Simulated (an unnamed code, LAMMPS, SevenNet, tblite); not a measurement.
**Antifluorite Li2O, bulk modulus B0**

Reference value: 89 GPa (measured, low temperature, extrapolated to 0 K; zero-point effect not removed; as tabulated in Shukla et al. (1998), arXiv:cond-mat/9803380).

| level (code) | value (GPa) | cell (Å³/atom) |
|---|---|---|
| ionic model binks1994 (shell model, LAMMPS) | 139 | 8.21 |
| ionic model bush1994 (shell model, LAMMPS) | 116 | 8.21 |
| ionic model pedone2006 (rigid ions, LAMMPS) | 125 | 8.24 |
| GFN2-xTB (tblite) | [?] | 10.05 |
| SevenNet-l3i5 (SevenNet) | [?] | 8.39 |
| LDA (unnamed code) | 94.0 | 7.56 |
| PBE (unnamed code) | 79.4 | 8.25 |
| PBEsol (unnamed code) | 82.9 | 8.00 |
| r²SCAN (unnamed code) | [?] | 7.97 |
| HSE06 (unnamed code) | 88.4 | 7.94 |
| PBE0 (unnamed code) | 88.2 | 7.94 |

Task: Fill in the missing entries.

Result: 
- GFN2-xTB (tblite), value (GPa): 38.7
- SevenNet-l3i5 (SevenNet), value (GPa): 77.5
- r²SCAN (unnamed code), value (GPa): 87.1

Differences against the reference: ionic model binks1994 +56 %, ionic model bush1994 +30 %, ionic model pedone2006 +40 %, GFN2-xTB -57 %, SevenNet-l3i5 -12.9 %, LDA +5.6 %, PBE -10.8 %, PBEsol -6.9 %, r²SCAN -2.1 %, HSE06 -0.7 %, PBE0 -0.9 %.

Leaving aside ionic model binks1994, ionic model bush1994, ionic model pedone2006, which can be fitted to such values or carry a doubt: Nearest, and too close to rank with a margin of 5.3 % (twice that across the reference) picked here for doubts on the reference and the settings, and for temperature and zero-point motion: HSE06 (-0.7 %), PBE0 (-0.9 %), r²SCAN (-2.1 %), LDA (+5.6 %). GFN2-xTB (-57 %) lies farthest from it. Within 10 %: LDA, PBEsol, r²SCAN, HSE06, PBE0. The least costly first-principles kind among them: DFT without exact exchange (LDA, PBEsol, r²SCAN).

The measured value isn't corrected to a static lattice, so vibrations enter the comparison.  GFN2-xTB: the method was fitted mainly to molecules. GFN2-xTB: the run uses a supercell at the zone centre in place of a k mesh. Each level is taken at its own relaxed cell. Cutoffs and k meshes differ between the levels. The unnamed code's density-functional and Hartree–Fock values are scalar-relativistic unless marked +SOC, with PAW data made under PBE.

Empirical potentials (ionic model binks1994, ionic model bush1994, ionic model pedone2006) are fitted to chosen data, which need not cover the solid at hand: agreement can be built in, and what lay outside the fit can be far off. Machine-learned potentials (SevenNet-l3i5) are trained on DFT data, which may include these solids.

Differences are worked out from the printed values.
